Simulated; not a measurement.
Base system: Ir in the fcc (Cu type) structure (space group Fm-3m, No. 225; relaxed with 0.1 eV smearing).

```
CELL_PARAMETERS angstrom
      0.00000     1.93579     1.93579
      1.93579     0.00000     1.93579
      1.93579     1.93579     0.00000
ATOMIC_POSITIONS crystal
  Ir 0.00000 0.00000 0.00000
```

Cartesian axes are those of the cell as printed.

Computed with Kohn–Sham DFT with the PBE functional, run with PAW and 420 eV plane waves, scalar-relativistic without spin-orbit coupling.

Perturbation: the cell is stretched by 2.00 % along z with no lateral relaxation; the atoms relax in the strained cell.

Problem. What happens to the stress and energy relative to the base?

Solution. The stress (xx, yy, zz, yz, xz, xy; compression positive) comes out as (-4.2, -4.2, -10.9, 0.0, 0.0, 0.0) GPa; the energy rises by 10 meV/atom.

Stability against distortions was not tested. The final runs are not spin-polarised.
